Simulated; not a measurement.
Here is the system:

```
CELL_PARAMETERS angstrom
      4.12178     0.00000     0.00000
      0.00000     4.12178     0.00000
      0.00000     0.00000     4.12178
ATOMIC_POSITIONS crystal
  Ba 0.00000 0.00000 0.00000
  Sn 0.50000 0.50000 0.50000
  O  0.00000 0.50000 0.50000
  O  0.50000 0.50000 0.00000
  O  0.50000 0.00000 0.50000
```

No spin polarisation.

All numbers come from PBEsol, PAW, 420 eV (without spin-orbit coupling). Settings: 8×8×8 k-points, 0.05 eV Fermi–Dirac smearing.

Predict the width of the top valence band.

1.00 eV.

What smallest direct gap does the calculation give?

1.34 eV.

Stability against distortions was not tested. The cell was made from BaTiO3 by this change: Ti → Sn. Many cubic perovskites are stable only at high temperature; tilts and polar distortions were not tested.
